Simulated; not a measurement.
an ordered model of crystalline InGaZnO4 (ordered Ga and Zn layers): the defect In interstitial

Level of theory: PBE, PAW (plane waves to 420 eV). The supercell holds 189 host sites (3×3×1 repeats of a cell of 21 atoms), with a 2×2×1 Γ-centred k-point sampling for the final energies. Site at the start: void with 3O nearest, no. 3. Finite-size correction: monopole term and site-potential alignment. Dielectric constants: PBE linear response of the host. Host gap at this level: 1.11 eV. Finite-size and sampling errors can reach tenths of an eV here. The semilocal functional narrows the gap, so deep levels can fall outside it. Spin–orbit coupling is left out. Each state is the lowest found from its start.

In at least one state atoms left their starting sites on relaxation (a large move, or an atom on the emptied site), so the name describes the start.

The name describes the start; the neighbours show where the atoms ended.

Charges with a result: +3, +2, +1, 0. Others weren't obtained, and one of them could lie lower, also by skipping a charge.

```
charge         moment (μB)  point group  largest move off a lattice site (Å)  neighbours of the last In atom of the defect at the end (Å)  image correction with alignment (eV)
------  ------------------  -----------  -----------------------------------  -----------------------------------------------------------  ------------------------------------
+3†     not spin-polarised            –                                 4.12                       O 2.08, O 2.09, O 2.09, O 2.09, O 2.38                                  1.06
+2*               quenched           Cs                                 4.13                       O 2.08, O 2.09, O 2.09, O 2.09, O 2.38                                     –
+1*     not spin-polarised           Cs                                 4.13                       O 2.09, O 2.09, O 2.09, O 2.09, O 2.40                                     –
0*                quenched           Cs                                 4.13                       O 2.09, O 2.09, O 2.10, O 2.10, O 2.42                                     –
```

* At this level the carrier isn't localised at the defect: at charge +2 electrons occupy the conduction band; at charge +1 electrons occupy the conduction band; at charge 0 electrons occupy the conduction band. Such a state is shallow or no state of the defect, and this cell gives it no level.

† By electron count, charge +3 is the fully ionised donor and holds no carriers. No level is given, since at the other charges the added electrons go to the conduction band.

Point groups are those of the whole cell at tolerances of 0.03 and 0.1 Å ("near" where only the looser one holds); none is given for charge +3.

Starting moments that weren't kept: charge +2 began with 1 μB and ended with 0.0; charge 0 began with 1 μB and ended with 0.0.

No other site or start that was run ended lower by more than 0.1 eV.

Flagged in the runs: a doubtful potential alignment, a host whose relaxation on this sampling wasn't shown to rest.
